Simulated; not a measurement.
# One structure in several materials: (100) film, 7 layers, bare

Computed with PBE (plane waves to 420 eV, PAW).

Model cells with vacuum, each cut from its own PBE crystal and relaxed in the symmetry of the start; in-plane lattice held, smallest surface cell. Spin was allowed only where a name says so.

Scalar-relativistic, no spin-orbit coupling.

| material | work function (eV) |
|---|---|
| Li (bcc) | 3.04 |
| V (bcc) | 3.75 |
| Nb (bcc) | 3.54 |
| W (bcc) | 4.09 |
| Ba (bcc) | 2.32 |
| Ta (bcc) | ___ |
| Na (bcc) | ___ |
| Mo (bcc) | 3.89 |

**Question.** What belongs in the gaps?

**Answer.** 
- Ta (bcc), work function (eV): 3.81
- Na (bcc), work function (eV): 2.67
